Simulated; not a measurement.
Related cells compared by their band gap.

Cell A: Si3N4 (P6₃/m), 14 atoms in the cell, k-point mesh 12×6×6 on the run's own vectors.
```yaml
crystal:
  lattice:
    - [0.00000, 0.00000, 2.92640]
    - [7.66369, 0.00000, 0.00000]
    - [-3.83185, 6.63695, 0.00000]
  atoms:
    - { symbol: Si, position: [0.75000, 0.23109, 0.82498] }
    - { symbol: Si, position: [0.25000, 0.76891, 0.17502] }
    - { symbol: Si, position: [0.25000, 0.40610, 0.23109] }
    - { symbol: Si, position: [0.75000, 0.59390, 0.76891] }
    - { symbol: Si, position: [0.75000, 0.17502, 0.40610] }
    - { symbol: Si, position: [0.25000, 0.82498, 0.59390] }
    - { symbol: N, position: [0.75000, 0.33333, 0.66667] }
    - { symbol: N, position: [0.25000, 0.66667, 0.33333] }
    - { symbol: N, position: [0.75000, 0.96916, 0.67000] }
    - { symbol: N, position: [0.25000, 0.03084, 0.33000] }
    - { symbol: N, position: [0.25000, 0.29917, 0.96916] }
    - { symbol: N, position: [0.75000, 0.70083, 0.03084] }
    - { symbol: N, position: [0.75000, 0.33000, 0.29917] }
    - { symbol: N, position: [0.25000, 0.67000, 0.70083] }
```

Cell B: Si3N4 (Fd-3m), 14 atoms in the cell; this is a structure built by hand that this text hasn't matched to a measured one, k-point mesh 8×8×8 on the run's own vectors.
```yaml
crystal:
  lattice:
    - [0.00000, 3.89466, 3.89466]
    - [3.89466, 0.00000, 3.89466]
    - [3.89466, 3.89466, 0.00000]
  atoms:
    - { symbol: Si, position: [0.12500, 0.12500, 0.12500] }
    - { symbol: Si, position: [0.12500, 0.62500, 0.12500] }
    - { symbol: Si, position: [0.12500, 0.12500, 0.62500] }
    - { symbol: Si, position: [0.62500, 0.12500, 0.12500] }
    - { symbol: Si, position: [0.75000, 0.75000, 0.75000] }
    - { symbol: Si, position: [0.50000, 0.50000, 0.50000] }
    - { symbol: N, position: [0.36754, 0.36754, 0.36754] }
    - { symbol: N, position: [0.36754, 0.89737, 0.36754] }
    - { symbol: N, position: [0.36754, 0.36754, 0.89737] }
    - { symbol: N, position: [0.89737, 0.36754, 0.36754] }
    - { symbol: N, position: [0.88246, 0.88246, 0.88246] }
    - { symbol: N, position: [0.88246, 0.35263, 0.88246] }
    - { symbol: N, position: [0.88246, 0.88246, 0.35263] }
    - { symbol: N, position: [0.35263, 0.88246, 0.88246] }
```

Plane-wave PAW calculations with the program, its default PAW set, cutoff 420 eV, 500 eV for r2SCAN. The structures are at rest with PBE; other levels are single points on them. HSE06 runs on coarser k-point meshes, which give the PBE gaps of the finer ones within 0.03 eV. Neutral cells; Fermi-Dirac smearing of at most 0.05 eV in the solids, energies taken to zero width. The lattices are those relaxed with PBE, so at other levels the solids can be strained, which adds to the spread. The structures are the rest points that the relaxations reached, not proven lowest. A dispersion term ran beside these levels; it doesn't touch the electrons. Gaps are highest filled to lowest empty Kohn-Sham level on the run's k-point mesh, states of defects and surfaces included; edges off the mesh make the true gap smaller, and under 0.08 eV counts as none.

**Question.** What does PBE give for the band gap of each cell (eV)?

**Answer.** 
| system | PBE |
|---|---|
| A | 4.25 (indirect) |
| B | 3.35 (indirect) |

With PBE the value of A exceeds that of B by 0.9 eV.

**Question.** Does the picture change with the functional?

**Answer.** 
| system | r2SCAN | HSE06 |
|---|---|---|
| A | 4.90 (indirect) | 5.70 |
| B | 3.93 (indirect) | 4.65 |

With r2SCAN the value of A exceeds that of B by 0.97 eV. With HSE06 the value of A exceeds that of B by 1.05 eV.
